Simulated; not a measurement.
SrSnO3 (I4/mcm, No. 140, 10 atoms in the cell; start mp-12867; a measured phase of this formula has another space group)

These are PBE-D4 (PAW) values and carry that method's errors.

Settings: plane-wave cutoff 500 eV, 10×10×10 k mesh, gaussian smearing 0.02 eV, scalar-relativistic PAW data made under PBE.

Cell (relaxed at this level):

```
CELL_PARAMETERS angstrom
     -2.84753     2.84753     4.14908
      2.84753    -2.84753     4.14908
      2.84753     2.84753    -4.14908
ATOMIC_POSITIONS crystal
  Sr 0.75000 0.25000 0.50000
  Sr 0.25000 0.75000 0.50000
  Sn 0.00000 0.00000 0.00000
  Sn 0.50000 0.50000 0.00000
  O  0.30835 0.80835 0.11669
  O  0.69165 0.19165 0.88331
  O  0.80835 0.69165 0.50000
  O  0.19165 0.30835 0.50000
  O  0.25000 0.25000 0.00000
  O  0.75000 0.75000 0.00000
```

| Property | Value |
|---|---|
| band gap | 1.77 eV (on the SCF k mesh) |

Note: the relaxation could not lower the start's symmetry, so the cell can be a saddle point above a distorted one.

Spin–orbit coupling is not included.

Computed values are for the static lattice.

A start named mp-… is a Materials Project structure, which need not be a measured phase.
